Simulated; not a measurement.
Starting structure for the (11-22) surface of hcp Hf in its 1x1 cell, outermost plane spacing 1.35 Å in the ideal cut.

```xyz
18
Lattice="5.5510 0.0000 0.0000 0.0000 5.9957 0.0000 0.0000 0.0000 27.0000" Properties=species:S:1:pos:R:3 pbc="T T T"
Hf     1.8503     4.9250     8.0828
Hf     0.9252     1.9272     8.0828
Hf     4.6258     5.7816     9.4371
Hf     3.7006     2.7837     9.4371
Hf     1.8503     0.6424    10.7914
Hf     0.9252     3.6403    10.7914
Hf     4.6258     1.4990    12.1457
Hf     3.7006     4.4968    12.1457
Hf     1.8503     2.3555    13.5000
Hf     0.9252     5.3534    13.5000
Hf     4.6258     3.2121    14.8543
Hf     3.7006     0.2142    14.8543
Hf     1.8503     4.0686    16.2086
Hf     0.9252     1.0708    16.2086
Hf     4.6258     4.9251    17.5629
Hf     3.7006     1.9273    17.5629
Hf     1.8503     5.7817    18.9172
Hf     0.9252     2.7838    18.9172
```

The numbers are results of PBE (plane waves to 420 eV, PAW), not measurements.

Set-up: 18 atoms, 10.8 Å thick at the start; mesh 7x7x1; 0.1 eV smearing; dipole correction on; all atoms relaxed; start symmetry kept, larger cells not searched; no spin, no spin-orbit, no U.

Problem. Which atoms move most when this structure relaxes, how far, and what energy is gained?

Solution. the energy falls by 0.44 eV. Moves over a fifth of the largest (Å, atoms counted from 1):

| atom | Δx | Δy | Δz |
|---|---|---|---|
| Hf1 | -0.02 | 0.07 | 0.18 |
| Hf2 | 0.02 | 0.07 | 0.18 |
| Hf17 | -0.02 | -0.07 | -0.18 |
| Hf18 | 0.02 | -0.07 | -0.18 |
| Hf3 | 0.06 | 0.07 | 0.01 |
| Hf4 | -0.06 | 0.07 | 0.01 |
| Hf15 | 0.06 | -0.07 | -0.01 |
| Hf16 | -0.06 | -0.07 | -0.01 |
| Hf5 | 0.01 | -0.04 | -0.02 |
| Hf6 | -0.01 | -0.04 | -0.02 |
| Hf13 | 0.01 | 0.04 | 0.02 |
| Hf14 | -0.01 | 0.04 | 0.02 |

Path of the relaxation:

```csv
step,E − E_final (eV),largest force component (eV/Å)
1,0.441,0.860
2,0.087,0.466
4,0.003,0.043
5,0.000,0.015
```
